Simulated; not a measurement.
## Response to strain in Ca

Consider Ca in the fcc (Cu type) structure (space group Fm-3m, No. 225; a = 5.456 Å; relaxed with 0.1 eV smearing). Axes: x, y, z lie along the cube axes.

Strains are applied to the cell and any free atomic positions relax; under biaxial strain the out-of-plane vector relaxes too; under stress the whole cell relaxes.

The values are results of DFT with PBEsol, PAW potentials and a 420 eV plane-wave cutoff, no SOC, not measurements.

Notes on the quantities. energy relative to the base: free energy F.

```json
[
 {"case": "base", "shortest interatomic distance": "3.858 Å", "energy relative to the base": "0 meV/atom", "space group": "Fm-3m (No. 225)"},
 {"case": "biaxial strain +1.30 %, plane normal [001], relaxed out of plane", "shortest interatomic distance": "3.848 Å", "energy relative to the base": "+0.7 meV/atom", "space group": "I4/mmm (No. 139)"},
 {"case": "isotropic strain −3.17 %", "shortest interatomic distance": "3.736 Å", "energy relative to the base": "+22 meV/atom", "space group": "Fm-3m (No. 225)"},
 {"case": "isotropic strain −0.35 %", "shortest interatomic distance": "3.844 Å", "energy relative to the base": "+0.3 meV/atom", "space group": "Fm-3m (No. 225)"},
 {"case": "tensor shear ε_yz = −0.58 %", "shortest interatomic distance": "[?]", "energy relative to the base": "+0.3 meV/atom", "space group": "Immm (No. 71)"},
 {"case": "uniaxial stress, 2 GPa tension along z", "shortest interatomic distance": "3.716 Å", "energy relative to the base": "+26 meV/atom", "space group": "I4/mmm (No. 139)"}
]
```

Complete the table.


- tensor shear ε_yz = −0.58 %, shortest interatomic distance: 3.835 Å

Beyond what the load breaks, stability against distortions was not tested.
